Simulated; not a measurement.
**A computed series for CdSiP2: response to strain**

Take CdSiP$_{2}$ in the chalcopyrite structure (space group I-42d, No. 122; a = 5.724 Å, c = 10.582 Å) as the base. Axes: x, y, z lie along a, b, c of the conventional cell.

Strains are applied to the cell and any free atomic positions relax; under biaxial strain the out-of-plane vector relaxes too.

Level of theory: PBE/PAW, spin-orbit coupling left out.

| variant | width of the top valence band | space group | volume per atom | band gap | hole mass |
|---|---|---|---|---|---|
| base | 0.81 eV | I-42d (No. 122) | 21.67 Å³ | 1.42 eV | 0.14 mₑ along c, 0.47 mₑ across (at Γ) |
| biaxial strain −1.65 %, plane normal [001], relaxed out of plane | 0.78 eV | I-42d (No. 122) | [?] | 1.58 eV | 0.14 mₑ out of plane, 0.50 mₑ in plane (at Γ) |
| biaxial strain −0.99 %, plane normal [001], relaxed out of plane | 0.80 eV | I-42d (No. 122) | [?] | 1.51 eV | 0.14 mₑ out of plane, 0.48 mₑ in plane (at Γ) |
| biaxial strain −0.49 %, plane normal [001], relaxed out of plane | 0.81 eV | I-42d (No. 122) | 21.58 Å³ | 1.47 eV | 0.14 mₑ out of plane, 0.47 mₑ in plane (at Γ) |
| biaxial strain +1.20 %, plane normal [001], relaxed out of plane | 0.89 eV | I-42d (No. 122) | 21.87 Å³ | 1.32 eV | 0.13 mₑ out of plane, 0.46 mₑ in plane (at Γ) |
| isotropic strain −4.05 % | 1.05 eV | I-42d (No. 122) | 19.14 Å³ | 1.14 eV | 0.19 mₑ along c, 0.39 mₑ across (at Γ) |
| isotropic strain −0.55 % | 0.84 eV | I-42d (No. 122) | 21.31 Å³ | 1.39 eV | 0.14 mₑ along c, 0.46 mₑ across (at Γ) |
| uniaxial strain ε_xx = −4.30 % | – | I2_12_12_1 (No. 24) | 20.74 Å³ | 1.44 eV | 0.15 mₑ along z, 0.47 mₑ across (at Γ) |
| uniaxial strain ε_yy = −3.20 % | – | I2_12_12_1 (No. 24) | 20.98 Å³ | 1.44 eV | 0.15 mₑ along z, 0.46 mₑ across (at Γ) |

**Question.** Some entries are withheld; estimate them.

**Answer.** 
- biaxial strain −1.65 %, plane normal [001], relaxed out of plane, volume per atom: 21.36 Å³
- biaxial strain −0.99 %, plane normal [001], relaxed out of plane, volume per atom: 21.49 Å³

Masses are band curvatures over ±0.01 Å⁻¹ around the edge. Gaps are read on the SCF mesh and a high-symmetry path. Whether these cells are dynamically stable was not tested.
